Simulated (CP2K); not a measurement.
# A short convergence ladder for MoS2 (R3m, 3 atoms in the cell)

```xyz
3
Lattice="6.7715 0.0000 0.0000 6.0152 3.1096 0.0000 6.0152 1.4628 2.7440" Properties=species:S:1:pos:R:3 pbc="T T T"
Mo    18.8459     4.5831     2.7504
S      7.7640     1.8881     1.1331
S      4.7626     1.1582     0.6951
```

Base method: CP2K with PBE, GPW, DZVP-MOLOPT-SR-GTH basis, GTH-PBE potentials (GTH_POTENTIALS).

Base settings: CUTOFF = 500 Ry; REL_CUTOFF = 40 Ry; SMEAR/METHOD = FERMI_DIRAC; ELECTRONIC_TEMPERATURE = 116.05 K; KPOINTS/SCHEME = MONKHORST-PACK 3 3 3; XC_FUNCTIONAL = PBE; Mo/BASIS_SET = DZVP-MOLOPT-SR-GTH; Mo/POTENTIAL = GTH-PBE-q14; S/BASIS_SET = DZVP-MOLOPT-SR-GTH; S/POTENTIAL = GTH-PBE-q6.

Core times come from one kind of shared machine, to one figure; runs under 30 s give none.

**The setting basis**

Level of the last step: DFT PBE, GPW, TZV2P-MOLOPT-PBE-GTH basis, GTH-PBE potentials (POTENTIAL_UZH).

Moved along: Mo/BASIS_SET, S/BASIS_SET, and with them the pseudopotentials: the SZV and DZVP steps use those of GTH_POTENTIALS, the TZVP and TZV2P steps those of POTENTIAL_UZH. Differences between the two pairs therefore aren't due to the basis alone.

The second cell is the first with its lattice scaled by 0.98.

The mesh stays at the base's, so the ladder's end is converged at best in this setting alone.

The sets are ordered by size and need not be nested.

Only quantities that move along the ladder and can be compared are tabulated; the gap is left out on so coarse a mesh.

```tsv
basis (functions)	energy of the compressed cell less the first (meV/atom)	pressure (GPa)	largest difference of a force vector from the last step's (eV/Å)	core time / last (rough)
SZV-MOLOPT-SR-GTH (18)	45.67	1.50	0.175	0.5
DZVP-MOLOPT-SR-GTH (52)	25.89	-0.75	0.023	0.7
TZVP-MOLOPT-PBE-GTH-q14; TZVP-MOLOPT-PBE-GTH-q6 (69)	35.77	0.58	0.105	0.6
TZV2P-MOLOPT-PBE-GTH-q14; TZV2P-MOLOPT-PBE-GTH-q6 (100)	29.89	-0.16	0.000	1
```

Coarsest basis (functions) that holds the energy of the compressed cell less the first within 2 meV/atom: not settled: the last two steps still differ by 5.9 meV/atom, over half the tolerance, so the ladder does not show it.

Coarsest basis (functions) that holds the pressure within 1 GPa: not settled: the last two steps still differ by 0.74 GPa, over half the tolerance, so the ladder does not show it.

Coarsest basis (functions) that holds the forces within 0.02 eV/Å: not settled: the last two steps still differ by 0.11 eV/Å, over half the tolerance, so the ladder does not show it.

On the base run: the starting cell comes from a database of computed structures (which also holds hypothetical and non-ambient phases and stackings), without a prior relaxation at this level. Its lattice was rescaled by up to half a per cent. One atom was moved a little off its site on purpose. Values carry the incompleteness of an atom-centred basis. In the base run, forces exceed 1 eV/Å.
